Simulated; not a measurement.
Base system: ZrB₂ (space group P6/mmm, No. 191; a = 3.171 Å, c = 3.542 Å; relaxed with 0.1 eV smearing). Axes: x lies along a and z along c of the hexagonal cell.

The values are results of PBE, PAW, 420 eV (without spin-orbit coupling), not measurements.

Before the change:

| Item | Value |
|---|---|
| Band gap | zero |

Now apply this change: uniaxial stress, 5 GPa tension along x, with the cell and atoms free to relax against it.

Q: How does this affect the energy relative to the base?

A: The energy goes up by 1.6 meV/atom.

Q: Estimate the effect on the mean lateral Poisson ratio.

A: The mean lateral Poisson ratio comes out as 0.15.

Q: Predict the new band gap.

A: The band gap stays zero.

Load acts through the strain it causes; cell and atoms are relaxed under it. Stability under load was not tested beyond the relaxation. All final runs are without spin polarisation.
